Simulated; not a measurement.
A computed series for HfO2: pressure series

Base system: HfO$_{2}$ (space group P2_1/c, No. 14).

```yaml
crystal:
  lattice:
    - [5.09647, 0.00000, 0.00000]
    - [0.00000, 5.17759, 0.00000]
    - [-0.88078, 0.00000, 5.19763]
  atoms:
    - { symbol: Hf, position: [0.27715, 0.04297, 0.20819] }
    - { symbol: Hf, position: [0.72285, 0.54297, 0.29181] }
    - { symbol: Hf, position: [0.72285, 0.95703, 0.79181] }
    - { symbol: Hf, position: [0.27715, 0.45703, 0.70819] }
    - { symbol: O, position: [0.07118, 0.33724, 0.34095] }
    - { symbol: O, position: [0.92882, 0.83724, 0.15905] }
    - { symbol: O, position: [0.92882, 0.66276, 0.65905] }
    - { symbol: O, position: [0.07118, 0.16276, 0.84095] }
    - { symbol: O, position: [0.44715, 0.75816, 0.47998] }
    - { symbol: O, position: [0.55285, 0.25816, 0.02002] }
    - { symbol: O, position: [0.55285, 0.24184, 0.52002] }
    - { symbol: O, position: [0.44715, 0.74184, 0.97998] }
```

Cell and atoms are relaxed at each pressure.

Computed with PBEsol/PAW, scalar-relativistic without spin-orbit coupling, earlier PAW set.

Notes on the quantities. enthalpy: H = E + PV relative to the base's energy.

| case | band gap | gap character | enthalpy | volume per atom |
|---|---|---|---|---|
| base | 3.97 eV | indirect, Γ → Y₂ | – | 11.43 Å³ |
| pressure 0.9 GPa | 3.98 eV | indirect, Γ → Y₂ | +0.06 eV/atom | 11.37 Å³ |
| pressure 4.5 GPa | 4.10 eV | indirect, Γ → Y₂ | +0.32 eV/atom | 11.14 Å³ |
| pressure 9 GPa | 4.36 eV | indirect, Γ–A (29 % along) → Y₂ | +0.63 eV/atom | 10.83 Å³ |
| pressure 15 GPa | 4.58 eV | direct at Γ | +1.02 eV/atom | 10.47 Å³ |
| pressure 22.5 GPa | 4.67 eV | indirect, C₂–Y₂ (80 % along) → Γ | +1.50 eV/atom | 10.06 Å³ |
| pressure 30 GPa | 3.60 eV | direct at Y₂ | +1.96 eV/atom | 9.55 Å³ |

With Hf present, leaving out spin-orbit coupling can change the band edges. Load acts through the strain it causes; cell and atoms are relaxed under it. No phonon test of stability was made. Competing high-pressure phases were not computed. Along this pressure series the structure jumps between pressure 22.5 GPa and pressure 30 GPa; cells beyond that are another form of it.
